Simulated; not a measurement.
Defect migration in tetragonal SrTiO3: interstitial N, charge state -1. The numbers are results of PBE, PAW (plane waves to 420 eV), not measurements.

Cell of 80 host sites held at the relaxed PBE lattice; one k-point at (0.250, 0.250, 0.250); Fermi-Dirac width 0.01 eV, spin-restricted; finite-size errors left in. Static, classical nuclei. The charge state is imposed; whether it is stable for some Fermi level was not computed. Sites that were not tried may lie lower.

Barriers: single points on a 2×2×2 k-point mesh shifted by half a step at the bands' geometries.

Relaxed starting cell (atoms counted from 1):

```yaml
crystal:
  lattice:
    - [11.11060, 0.00000, 0.00000]
    - [0.00000, 11.11060, 0.00000]
    - [0.00000, 0.00000, 7.89363]
  atoms:
    - { symbol: Sr, position: [0.24768, 0.00073, 0.24668] }
    - { symbol: Sr, position: [0.25210, 0.49703, 0.24630] }
    - { symbol: Sr, position: [0.74591, 0.01146, 0.24420] }
    - { symbol: Sr, position: [0.75130, 0.48762, 0.24494] }
    - { symbol: Sr, position: [0.00093, 0.24601, 0.24487] }
    - { symbol: Sr, position: [0.01578, 0.74479, 0.24744] }
    - { symbol: Sr, position: [0.49706, 0.25169, 0.24565] }
    - { symbol: Sr, position: [0.49193, 0.75169, 0.24624] }
    - { symbol: Ti, position: [0.99804, 0.99752, 0.99044] }
    - { symbol: Ti, position: [0.99872, 0.49741, 0.99330] }
    - { symbol: Ti, position: [0.49914, 0.99829, 0.99305] }
    - { symbol: Ti, position: [0.50185, 0.49938, 0.99143] }
    - { symbol: Ti, position: [0.24971, 0.24893, 0.99484] }
    - { symbol: Ti, position: [0.24947, 0.74801, 0.99201] }
    - { symbol: Ti, position: [0.74880, 0.24866, 0.98992] }
    - { symbol: Ti, position: [0.74878, 0.74808, 0.00155] }
    - { symbol: O, position: [0.25869, 0.24520, 0.25405] }
    - { symbol: O, position: [0.25507, 0.74357, 0.25516] }
    - { symbol: O, position: [0.75749, 0.24552, 0.25468] }
    - { symbol: O, position: [0.80482, 0.79948, 0.25189] }
    - { symbol: O, position: [0.98677, 0.00180, 0.25498] }
    - { symbol: O, position: [0.99787, 0.50716, 0.25473] }
    - { symbol: O, position: [0.49347, 0.01176, 0.25432] }
    - { symbol: O, position: [0.49722, 0.51205, 0.25458] }
    - { symbol: O, position: [0.11864, 0.37161, 0.01619] }
    - { symbol: O, position: [0.12182, 0.87239, 0.01760] }
    - { symbol: O, position: [0.61852, 0.36882, 0.01893] }
    - { symbol: O, position: [0.62161, 0.87323, 0.02046] }
    - { symbol: O, position: [0.13345, 0.12266, 0.01473] }
    - { symbol: O, position: [0.13208, 0.62167, 0.00128] }
    - { symbol: O, position: [0.63276, 0.12121, 0.00064] }
    - { symbol: O, position: [0.62667, 0.61497, 0.97670] }
    - { symbol: O, position: [0.36696, 0.38203, 0.01075] }
    - { symbol: O, position: [0.37119, 0.88270, 0.00650] }
    - { symbol: O, position: [0.86876, 0.38437, 0.00318] }
    - { symbol: O, position: [0.87359, 0.88706, 0.96907] }
    - { symbol: O, position: [0.38319, 0.13303, 0.98874] }
    - { symbol: O, position: [0.38013, 0.63294, 0.99059] }
    - { symbol: O, position: [0.88294, 0.13583, 0.99237] }
    - { symbol: O, position: [0.88258, 0.63475, 0.99828] }
    - { symbol: Sr, position: [0.00095, 0.24760, 0.74321] }
    - { symbol: Sr, position: [0.99657, 0.74834, 0.75009] }
    - { symbol: Sr, position: [0.49783, 0.24957, 0.74355] }
    - { symbol: Sr, position: [0.50175, 0.74862, 0.74903] }
    - { symbol: Sr, position: [0.24979, 0.00041, 0.74701] }
    - { symbol: Sr, position: [0.25123, 0.49662, 0.74678] }
    - { symbol: Sr, position: [0.74797, 0.99533, 0.74361] }
    - { symbol: Sr, position: [0.74818, 0.50285, 0.74332] }
    - { symbol: Ti, position: [0.24954, 0.24862, 0.49228] }
    - { symbol: Ti, position: [0.24960, 0.74729, 0.49675] }
    - { symbol: Ti, position: [0.74904, 0.24774, 0.49477] }
    - { symbol: Ti, position: [0.74824, 0.74798, 0.49422] }
    - { symbol: Ti, position: [0.99771, 0.99588, 0.49582] }
    - { symbol: Ti, position: [0.99897, 0.49845, 0.49321] }
    - { symbol: Ti, position: [0.49859, 0.99805, 0.49264] }
    - { symbol: Ti, position: [0.50147, 0.50075, 0.49490] }
    - { symbol: O, position: [0.02087, 0.00918, 0.75401] }
    - { symbol: O, position: [0.00462, 0.49670, 0.75493] }
    - { symbol: O, position: [0.50742, 0.99256, 0.75434] }
    - { symbol: O, position: [0.49551, 0.48270, 0.75383] }
    - { symbol: O, position: [0.24292, 0.25682, 0.75466] }
    - { symbol: O, position: [0.24507, 0.76086, 0.75411] }
    - { symbol: O, position: [0.74409, 0.26031, 0.75361] }
    - { symbol: O, position: [0.73950, 0.75349, 0.75479] }
    - { symbol: O, position: [0.36969, 0.11995, 0.52031] }
    - { symbol: O, position: [0.36759, 0.62033, 0.51844] }
    - { symbol: O, position: [0.86977, 0.12322, 0.51869] }
    - { symbol: O, position: [0.87154, 0.62324, 0.51353] }
    - { symbol: O, position: [0.38093, 0.36909, 0.49637] }
    - { symbol: O, position: [0.38340, 0.86998, 0.50062] }
    - { symbol: O, position: [0.88200, 0.37225, 0.50199] }
    - { symbol: O, position: [0.88527, 0.87524, 0.53515] }
    - { symbol: O, position: [0.11958, 0.13561, 0.49265] }
    - { symbol: O, position: [0.11971, 0.63434, 0.50650] }
    - { symbol: O, position: [0.61992, 0.13331, 0.50378] }
    - { symbol: O, position: [0.61441, 0.62772, 0.52761] }
    - { symbol: O, position: [0.13266, 0.38470, 0.49473] }
    - { symbol: O, position: [0.13386, 0.88468, 0.49025] }
    - { symbol: O, position: [0.63159, 0.38188, 0.49153] }
    - { symbol: O, position: [0.63280, 0.88469, 0.48901] }
    - { symbol: N, position: [0.71466, 0.70819, 0.25385] }
```
Cell charge -1.

End state 1 differs by these moves (Å; atoms that move under 0.15 Å are left out):

| atom | element | Δx | Δy | Δz |
|---|---|---|---|---|
| 17 | O | -0.03 | 0.16 | 0.00 |
| 18 | O | 0.00 | 0.18 | 0.00 |
| 20 | O | -1.15 | 0.07 | 0.01 |
| 22 | O | -0.12 | -0.15 | -0.01 |
| 23 | O | 0.04 | -0.31 | 0.00 |
| 24 | O | -0.09 | -0.25 | 0.00 |
| 28 | O | -0.08 | 0.00 | -0.41 |
| 30 | O | -0.03 | -0.04 | 0.16 |
| 31 | O | -0.07 | 0.00 | 0.15 |
| 32 | O | -0.02 | 0.07 | 0.35 |
| 33 | O | 0.03 | -0.03 | -0.21 |
| 34 | O | -0.05 | -0.04 | -0.15 |
| 35 | O | 0.00 | -0.08 | -0.14 |
| 36 | O | -0.07 | -0.09 | 0.19 |
| 37 | O | -0.08 | -0.04 | 0.22 |
| 40 | O | 0.00 | -0.13 | -0.16 |
| 57 | O | -0.19 | -0.03 | 0.01 |
| 58 | O | 0.16 | 0.00 | -0.01 |
| 59 | O | -0.17 | 0.33 | 0.00 |
| 60 | O | 0.13 | 0.29 | 0.00 |
| 61 | O | 0.00 | -0.19 | -0.01 |
| 62 | O | -0.05 | -0.24 | 0.00 |
| 63 | O | -0.05 | -0.22 | 0.01 |
| 64 | O | 0.07 | -0.18 | -0.01 |
| 65 | O | -0.04 | -0.02 | -0.22 |
| 69 | O | -0.02 | 0.00 | 0.20 |
| 70 | O | -0.08 | -0.01 | 0.16 |
| 71 | O | -0.03 | -0.06 | 0.14 |
| 72 | O | -0.11 | -0.05 | -0.16 |
| 74 | O | 0.00 | -0.07 | -0.16 |
| 76 | O | 0.02 | 0.03 | -0.34 |
| 78 | O | -0.08 | -0.08 | 0.14 |
| 80 | O | -0.10 | -0.02 | 0.38 |
| 81 | N | 0.86 | 0.08 | -0.01 |

Problem. Give the forward and backward barriers to end state 1 at the level PBE, PAW.

Solution. forward 0.70 eV, backward 0.70 eV; at the saddle point atom 20 has neighbours N at 1.41; Ti at 1.95 Å. The check of the saddle point's order was inconclusive.
